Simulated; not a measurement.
## Convergence study of the plane-wave cutoff for CdTe (R3m, 2 atoms in the cell)

```yaml
crystal:
  lattice:
    - [0.00000, 3.24972, 3.24972]
    - [3.24972, 0.00000, 3.24972]
    - [3.24972, 3.24972, 0.00000]
  atoms:
    - { symbol: Cd, position: [0.00444, 0.00444, 0.00444] }
    - { symbol: Te, position: [0.25000, 0.25000, 0.25000] }
```

Computed with PBE (plane waves, PAW).

Base settings: basis.ecutwfc = 420 eV; kpoints.mp_grid.grid = 7 7 7; hamiltonian.xc = pbe; hamiltonian.pseudopotentials = {kind: paw} (the program's default PAW files); scf.occupations.method = fermi_dirac; scf.occupations.width = 0.05 eV.

The second cell is the first with its lattice scaled by 0.98.

The mesh stays at the base's, so the ladder's end is converged at best in this setting alone.

The first pressure column holds the program's estimate of the finite-basis (Pulay) stress, which hides part of the cutoff error; the other is without it.

Only quantities that move along the ladder and can be compared are tabulated.

The count of work is k-points × plane waves × bands × iterations; it is no time. 

The starting cell has typed, rounded lattice constants, without a prior relaxation at this level. Its lattice was rescaled by up to half a per cent. One atom was moved a little off its site on purpose.

Steps (basis.ecutwfc): 145 eV; 170 eV; 190 eV; 210 eV; 230 eV; 250 eV; 295 eV; 335 eV; 380 eV; 420 eV; 460 eV; 505 eV; 565 eV; 630 eV; 735 eV; 840 eV; 1010 eV.

Problem. What is the coarsest basis.ecutwfc that holds the forces within 0.005 eV/Å of the last step, with all finer ones?

Solution. 295 eV, at 0.15 of the last step's count of work; the step before is off by 0.025 eV/Å.

Problem. What is the coarsest basis.ecutwfc that holds the pressure within 0.5 GPa of the last step, with all finer ones?

Solution. 230 eV, at 0.12 of the last step's count of work; the step before is off by 2.5 GPa.

Problem. What is the coarsest basis.ecutwfc that holds the pressure without the Pulay estimate within 0.5 GPa of the last step, with all finer ones?

Solution. 380 eV, at 0.23 of the last step's count of work; the step before is off by 0.71 GPa.

```tsv
basis.ecutwfc	free energy less the last step's (meV/atom)	energy of the compressed cell less the first (meV/atom)	pressure (GPa)	pressure without the Pulay estimate (GPa)	largest difference of a force vector from the last step's (eV/Å)	count of work / last
145 eV	78251.28	580.23	-7.27	-1228.92	0.580	0.075
170 eV	31952.48	198.85	-1.41	-623.66	0.122	0.088
190 eV	15109.07	-47.67	2.66	-343.89	0.143	0.11
210 eV	6939.23	-151.87	-0.28	-181.79	0.008	0.11
230 eV	2991.00	76.81	2.16	-89.52	0.074	0.12
250 eV	1226.37	32.75	2.59	-41.39	0.025	0.14
295 eV	122.78	48.93	2.27	-4.07	0.001	0.15
335 eV	11.56	46.23	2.22	1.50	0.001	0.19
380 eV	2.66	46.72	2.22	2.20	0.000	0.23
420 eV	1.79	46.71	2.22	2.18	0.000	0.27
460 eV	0.78	46.69	2.22	2.19	0.000	0.29
505 eV	0.30	46.67	2.22	2.21	0.000	0.36
565 eV	0.19	46.67	2.22	2.21	0.000	0.41
630 eV	0.11	46.66	2.22	2.21	0.000	0.49
735 eV	0.07	46.66	2.21	2.21	0.000	0.62
840 eV	0.03	46.66	2.21	2.21	0.000	0.75
1010 eV	0.00	46.66	2.21	2.21	0.000	1.0
```

The energy difference between the two cells stays within 1 meV/atom of the last step's from 335 eV on, the total only from 460 eV on: much of the error is common to both cells and cancels.

At the lowest cutoff the pressure without the Pulay estimate lies 1230 GPa under the last step's, the usual sign of Pulay stress in an incomplete plane-wave basis.

Keys are those of the program.
